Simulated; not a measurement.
Substitutional H on the F site in rock-salt LiF (the H atom fills the F vacancy in both charge states listed; 64-site cell, 2×2×2 shifted sampling). The numbers are results of PBE, PAW (plane waves to 420 eV), not measurements. Total energies of the localised charge states, counted from that of charge +1, and their image corrections (point charge with alignment); the host's valence-band maximum lies at 0.763 eV on the cells' energy zero and its gap is 8.83 eV.

```csv
charge,moment (μB),E − E(first) (eV),correction (eV)
+1,1.0,0.000,0.091
0,not spin-polarised,2.799,0.000
```

Q: Derive the transition levels above the valence-band maximum and say which of them are thermodynamic.

A: A level is the Fermi energy at which two charges have equal formation energy: ε(q/q′) = [E(q′) + corr(q′) − E(q) − corr(q)] / (q − q′) − E_VBM.
ε(+1/0) = [(2.799 + 0.000) − (0.000 + 0.091)] / 1 − 0.763 = 1.94 eV
Thermodynamic levels at least 0.1 eV inside the gap: (+1/0) at 1.94 eV. They hold to tenths of an eV in this cell. Only the charges listed were compared. At charge −1 the carrier sat in host band states, shallow at most. The geometries come from one start. Flagged in the runs: a doubtful potential alignment.
